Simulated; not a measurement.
Take NaF in the rock salt structure (space group Fm-3m, No. 225; a = 4.702 Å) as the base. Axes: x, y, z lie along the cube axes.

Method: PBE, PAW, 420 eV (no spin-orbit coupling).

Before the change:

* **Electron mass**: 0.56 mₑ (at Γ)
* **Pressure**: -0.01 GPa
* **Band gap**: 6.09 eV

It is then changed as follows: biaxial strain +1.36 %, plane normal [001], relaxed out of plane (Cartesian); in-plane vectors clamped, the third vector and the atoms free.

Task: How does this affect the electron mass, pressure, band gap and out-of-plane strain?

Result: The electron mass goes from 0.56 mₑ (at Γ) to 0.57 mₑ (at Γ); the pressure (mean of the normal stresses, compression positive) drops by 0.83 GPa, from -0.01 GPa to -0.84 GPa; the band gap shrinks by 0.11 eV to 5.98 eV; the out-of-plane strain comes out as -0.66 %.

Masses are band curvatures over ±0.01 Å⁻¹ around the edge. No phonon test of stability was made.
